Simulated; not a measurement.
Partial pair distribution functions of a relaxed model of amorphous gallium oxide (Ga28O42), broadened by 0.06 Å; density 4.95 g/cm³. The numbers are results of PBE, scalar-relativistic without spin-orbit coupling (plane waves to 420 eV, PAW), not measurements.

A CHGNet melt-quench gave the starting glass, which DFT then relaxed. O atoms were pushed apart under 1.9 Å during the dynamics, to hinder bonds among them. The hot cell started wider than the set density and was brought back towards it in steps. It is the lowest in DFT energy of 2 quenches. It is a model cell: composition and starting density were chosen by hand, and all elements were melted together. No dispersion term was used. A short ab initio anneal came between quench and relaxation. Its density started from a set value of 4.73 and ended at 4.95 g/cm³. The quench (nominally 350 K/ps over its main leg) was far faster than any real one, so the model tends to hold more defects than a real film. A cell of this size samples the disorder only roughly. The volume was free in the relaxation, at fixed shape. Stress components on the final sampling reach 1.6 GPa.

```json
[
 {"r (Å)": "1.60", "g Ga-O": "0.01", "g Ga-Ga": "0.00", "g O-O": "0.00"},
 {"r (Å)": "1.70", "g Ga-O": "0.42", "g Ga-Ga": "0.00", "g O-O": "0.00"},
 {"r (Å)": "1.80", "g Ga-O": "4.25", "g Ga-Ga": "0.00", "g O-O": "0.00"},
 {"r (Å)": "1.90", "g Ga-O": "8.23", "g Ga-Ga": "0.00", "g O-O": "0.00"},
 {"r (Å)": "2.00", "g Ga-O": "4.98", "g Ga-Ga": "0.00", "g O-O": "0.00"},
 {"r (Å)": "2.10", "g Ga-O": "1.50", "g Ga-Ga": "0.00", "g O-O": "0.00"},
 {"r (Å)": "2.20", "g Ga-O": "0.49", "g Ga-Ga": "0.00", "g O-O": "0.00"},
 {"r (Å)": "2.30", "g Ga-O": "0.19", "g Ga-Ga": "0.00", "g O-O": "0.00"},
 {"r (Å)": "2.40", "g Ga-O": "0.21", "g Ga-Ga": "0.00", "g O-O": "0.07"},
 {"r (Å)": "2.50", "g Ga-O": "0.18", "g Ga-Ga": "0.00", "g O-O": "0.77"},
 {"r (Å)": "2.60", "g Ga-O": "0.22", "g Ga-Ga": "0.01", "g O-O": "1.82"},
 {"r (Å)": "2.70", "g Ga-O": "0.18", "g Ga-Ga": "0.21", "g O-O": "1.95"},
 {"r (Å)": "2.80", "g Ga-O": "0.12", "g Ga-Ga": "0.92", "g O-O": "2.27"},
 {"r (Å)": "2.90", "g Ga-O": "0.34", "g Ga-Ga": "1.74", "g O-O": "2.31"},
 {"r (Å)": "3.00", "g Ga-O": "0.49", "g Ga-Ga": "1.69", "g O-O": "2.39"},
 {"r (Å)": "3.10", "g Ga-O": "0.50", "g Ga-Ga": "2.39", "g O-O": "2.33"},
 {"r (Å)": "3.20", "g Ga-O": "0.47", "g Ga-Ga": "2.26", "g O-O": "1.46"},
 {"r (Å)": "3.30", "g Ga-O": "0.42", "g Ga-Ga": "2.64", "g O-O": "1.45"},
 {"r (Å)": "3.40", "g Ga-O": "0.69", "g Ga-Ga": "2.66", "g O-O": "1.50"},
 {"r (Å)": "3.50", "g Ga-O": "0.61", "g Ga-Ga": "2.64", "g O-O": "0.86"},
 {"r (Å)": "3.60", "g Ga-O": "0.63", "g Ga-Ga": "1.08", "g O-O": "0.65"},
 {"r (Å)": "3.70", "g Ga-O": "1.00", "g Ga-Ga": "0.71", "g O-O": "0.55"},
 {"r (Å)": "3.80", "g Ga-O": "1.54", "g Ga-Ga": "0.70", "g O-O": "0.47"},
 {"r (Å)": "3.90", "g Ga-O": "1.42", "g Ga-Ga": "0.50", "g O-O": "0.51"},
 {"r (Å)": "4.00", "g Ga-O": "1.24", "g Ga-Ga": "0.50", "g O-O": "0.64"},
 {"r (Å)": "4.10", "g Ga-O": "1.38", "g Ga-Ga": "0.46", "g O-O": "0.61"},
 {"r (Å)": "4.20", "g Ga-O": "1.43", "g Ga-Ga": "0.61", "g O-O": "0.59"},
 {"r (Å)": "4.30", "g Ga-O": "1.54", "g Ga-Ga": "0.78", "g O-O": "0.70"},
 {"r (Å)": "4.40", "g Ga-O": "1.66", "g Ga-Ga": "0.73", "g O-O": "0.58"},
 {"r (Å)": "4.50", "g Ga-O": "1.56", "g Ga-Ga": "0.57", "g O-O": "0.79"},
 {"r (Å)": "4.60", "g Ga-O": "1.45", "g Ga-Ga": "0.44", "g O-O": "0.74"},
 {"r (Å)": "4.70", "g Ga-O": "1.12", "g Ga-Ga": "0.59", "g O-O": "0.84"},
 {"r (Å)": "4.80", "g Ga-O": "1.00", "g Ga-Ga": "0.81", "g O-O": "0.85"}
]
```

Within 2.32 Å each Ga has 4.43 O neighbours on average.
